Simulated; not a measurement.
**wurtzite CdS (P6_3mc) under hydrostatic pressure: levels of theory**

```cif
data_Cd2S2
_chemical_formula_sum 'Cd2 S2'
_space_group_name_H-M_alt 'P63mc'
_space_group_IT_number 186
_space_group_name_Hall 'P 6c -2c'
_cell_length_a 4.12381
_cell_length_b 4.12381
_cell_length_c 6.71000
_cell_angle_alpha 90.000
_cell_angle_beta 90.000
_cell_angle_gamma 120.000
loop_
_atom_site_label
_atom_site_type_symbol
_atom_site_symmetry_multiplicity
_atom_site_Wyckoff_symbol
_atom_site_fract_x
_atom_site_fract_y
_atom_site_fract_z
_atom_site_occupancy
Cd1 Cd 2 b 0.66667 0.33333 0.49925 1
S1 S 2 b 0.33333 0.66667 0.37575 1
```

The cells are shared (cell and atoms relaxed with PBEsol, then loaded; tension negative); 2 levels. SOC is spin-orbit coupling.

```
Level       gap at -2.40 GPa (eV)  gap unloaded (eV)  gap at 4.80 GPa (eV)
----------  ---------------------  -----------------  --------------------
PBE+SOC                     1.120              1.222                 1.372
r2SCAN+SOC                  1.580              1.688                 1.844
```

Which carries over between levels, the gap or its change?

Shifts from the unloaded gap: PBE+SOC -0.102 and 0.150 eV; r2SCAN+SOC -0.108 and 0.156 eV. The unloaded gaps spread over 0.466 eV and the shifts over 0.006 eV, so the levels agree better on the shift. Adding the shifts of PBE+SOC to the unloaded gap of r2SCAN+SOC gives 1.586 and 1.838 eV, against 1.580 and 1.844 eV computed.

 Gaps are resolved to about 0.01 eV; the mean electron masses of the levels agree within half at each load. Every relaxation keeps the wurtzite phase, so a transition, a distortion that breaks the symmetry or fracture can't show.
